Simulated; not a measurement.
Take InP in the zinc blende structure (space group F-43m, No. 216; a = 5.960 Å) as the base. Axes: x, y, z lie along the cube axes.

Structures relaxed with PBE (plane waves to 420 eV, PAW, no SOC), earlier PAW set.

Base:

Simulated powder pattern, Co Kα, λ = 1.79026 Å (kinematic, ideal powder, no thermal factors, no anomalous dispersion; the 10 strongest lines at most, above 2 %, up to 2θ = 90°):

```
2θ (°)  I/Imax (%)    hkl
------  ----------  -----
30.16          100  (111)
34.96           25  (200)
50.28           54  (220)
59.75           44  (311)
62.70          6.6  (222)
73.85          8.7  (400)
81.79           18  (331)
84.40          8.7  (420)
```

After one change:

Simulated powder pattern, Co Kα, λ = 1.79026 Å (kinematic, ideal powder, no thermal factors, no anomalous dispersion; the 10 strongest lines at most, above 2 %, up to 2θ = 90°):

```
2θ (°)  I/Imax (%)
------  ----------
29.80          100
29.90          100
30.07           99
30.29           98
34.20           35
49.25           38
49.86           36
50.01           36
50.11           36
50.26           35
```

Which change produced these results?
A. uniaxial strain ε_zz = +1.82 %
B. strain tensor (xx, yy, zz, yz, xz, xy) = (−0.81, +0.14, +2.16, +0.82, +0.14, −0.38) %
C. uniaxial stress, 5 GPa compression along z
D. uniaxial stress, 3 GPa tension along z

B, strain tensor (xx, yy, zz, yz, xz, xy) = (−0.81, +0.14, +2.16, +0.82, +0.14, −0.38) %. Its volume per atom is 26.85 Å³ against 26.46 Å³, and its space group is P1 (No. 1).

Stability under load was not tested beyond the relaxation.

The program is a code for electronic structure.
